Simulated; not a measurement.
Take ZrN in the rock salt structure (space group Fm-3m, No. 225; a = 4.586 Å; relaxed with 0.1 eV smearing) as the base. Axes: x, y, z lie along the cube axes.

Calculations: r2SCAN (plane waves to 500 eV, PAW, spin-orbit coupling left out).

Modification: a pure shear with ε_yz = ε_zy = 0.0147, atoms relaxed at fixed cell.

Problem. Predict the stress tensor and what it implies for the stiffness.

Solution. Stress of the strained cell less that of the base (GPa, compression positive):
```
    0.0     0.0     0.0
    0.0     0.1    -3.8
    0.0    -3.8     0.1
```

Then −Δσ/γ with γ = 2ε = 0.0294 gives secant stiffness values (nonlinear terms included at this strain): C44 ≈ 129 GPa.

As a check, the harmonic strain energy −½ V₀ Δσ:ε is 4.2 meV/atom; the computed energy rise is 4.2 meV/atom.

Whether these cells are dynamically stable was not tested. The final runs are not spin-polarised.

The program is an electronic-structure code.
